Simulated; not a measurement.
Cubic perovskite RbZnF3

Computed with RPBE (PAW).

Settings: plane-wave cutoff 520 eV, 8×8×8 k mesh, Fermi–Dirac smearing 0.01 eV, scalar-relativistic PAW data made under PBE.

Cell: relaxed at this level.

| Quantity | Result |
|---|---|
| equilibrium volume per atom | 15.63 Å³/atom |
| bulk modulus B0 | 55.8 GPa |
| band gap | 3.70 eV |
| smallest direct gap on the k points sampled | 4.60 eV |
| lattice constant a | 4.276 Å |
| pressure derivative B′ of the bulk modulus | 4.7 |

Measured, for comparison: equilibrium volume per atom 14.01 Å³/atom (temperature not stated, not corrected to a static lattice; as tabulated in Moreira and Dias (2007), arXiv:cond-mat/0703451). Computed (rounded) less measured: equilibrium volume per atom +11.6 %. For the largest miss, another phase or state or a fault of the measured value is possible beside the level's own.

Note: the cell is over a tenth larger than the published one: the level's own overestimate first of all, though another phase or state, or a fault of the published cell, is possible.

Spin–orbit coupling is not included.

The computed numbers hold no vibrational or temperature effects.
